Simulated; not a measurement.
**Defect calculation: F interstitial started as a split pair with F in rock-salt LiF**

Calculation: PBE, PAW (plane waves to 420 eV). Cell: 64 sites, 2×2×2; final energies on a 2×2×2 shifted mesh. Site at the start: split with F along <110>. Finite-size correction: monopole term and site-potential alignment. Dielectric constants: PBE linear response of the host. Host gap at this level: 8.83 eV. These values are not converged in cell size to better than tenths of an eV. PBE underestimates the host's gap, which shifts levels and can delocalise carriers. Spin–orbit coupling is left out. Each state is the lowest found from its start.

Formation energies E_f are given with the Fermi level at the valence-band maximum. Chemical conditions: F-rich (Δμ(F) = 0.00 eV; only phases computed here count, gases as isolated molecules at 0 K); Li-rich (Δμ(F) = -5.89 eV; only phases computed here count, gases as isolated molecules at 0 K). Reference phases: F: F2 molecule in a box.

The name describes the start; the neighbours show where the added atom ended. For −1 only the nearest Li are listed: the added atom still shares a fluorine site with a second F, 2.26 Å away.

```
charge         moment (μB)  point group  largest move off a lattice site (Å)                neighbours of the added atom at the end (Å)  image correction with alignment (eV)  E_f, F-rich (eV)  E_f, Li-rich (eV)
------  ------------------  -----------  -----------------------------------  ---------------------------------------------------------  ------------------------------------  ----------------  -----------------
+1      not spin-polarised          D3d                                 0.22  F 1.67, Li 1.91, Li 1.91, Li 1.92, F 2.34, F 2.35, F 2.36                                  0.38              1.63               7.52
0                      1.0          D3d                                 0.19  Li 1.84, Li 1.84, Li 1.84, F 1.85, F 2.37, F 2.37, F 2.37                                  0.00              1.81               7.70
−1      not spin-polarised     near D3d                                 0.35                         Li 1.77, Li 1.77, Li 1.77, Li 2.03                                  0.04              3.79               9.68
```

Point groups are those of the whole cell at tolerances of 0.03 and 0.1 Å ("near" where only the looser one holds); none is given for unsettled states.

No other site or start that was run ended lower by more than 0.1 eV.

Transition levels above the valence-band maximum: ε(+1/0) = 0.17 eV; ε(0/−1) = 1.98 eV. On the lower envelope of the bound states, inside the gap: (+1/0) at 0.17 eV; (0/−1) at 1.98 eV.
